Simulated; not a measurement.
Take ZrSiO₄ (space group I4_1/amd, No. 141; a = 6.6775 Å, c = 6.0235 Å) as the base.

(Cell as relaxed with PBE.)

Levels (PAW): PBE (420 eV, no spin-orbit coupling); r2SCAN (500 eV, without spin-orbit coupling).

Each level relaxes its own structure.

| base | PBE | r2SCAN |
|---|---|---|
| volume per atom | 11.19 Å³ | 10.95 Å³ |
| lattice parameter a | 667.7 pm | 662.4 pm |

Now apply this change: full substitution Zr → Mo, then cell and atoms are relaxed.

```csv
quantity,PBE,r2SCAN
magnetic state,ferromagnetic,ferromagnetic
volume per atom,10.62 Å³,10.39 Å³
c/a ratio,0.928,0.929
```

PBE's volume per atom lies 0.23 Å³ above r2SCAN's (2.2 %); the two agree on the magnetic state. Neither level is exact; r2SCAN is the comparison here, not a measurement.

Other magnetic orders, which the real material may have, were not ruled out. Whether these cells are dynamically stable was not tested. As relaxed here, MoSiO4 is a hypothetical phase, not in the database extracts checked. No Hubbard U is applied, and correlation can decide whether such a compound is a metal.
